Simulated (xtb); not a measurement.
xtb 6.7.1, GFN1-xTB: Co(hfac)(amdMe)(tmeda), charge 0, multiplicity 4, 54 atoms. The geometry is a generated start, not checked to be a minimum at this level.

```
Quantity                  Result
-----------------  -------------
run flags                 --grad
method                  GFN1-xTB
--acc                1 (default)
--etemp (K)        300 (default)
basis functions              170
valence electrons            169
```

Charge 0 and multiplicity 4 are set for this test and not shown to be the ground state. GFN-xTB has no spin term: --uhf 3 sets the occupations alone.

One run each on 1 thread. Values of broydamp tried: 0.02, 0.05, 0.1, 0.2, 0.4 (default), 0.6, 0.8, 1.

**Question.** Which value of broydamp needs the fewest SCC iterations, and what happens away from it?

**Answer.** Fewest SCC iterations, within one of each other: 0.2 with 15, 0.4 (default) with 15. The count rises to 29 at 0.02. All converge to one solution.

| broydamp | SCC iterations | end |
|---|---|---|
| 0.02 | 29 | same solution |
| 0.05 | 29 | same solution |
| 0.1 | 18 | same solution |
| 0.2 | 15 | same solution |
| 0.4 (default) | 15 | same solution |
| 0.6 | 18 | same solution |
| 0.8 | 22 | same solution |
| 1 | 26 | same solution |
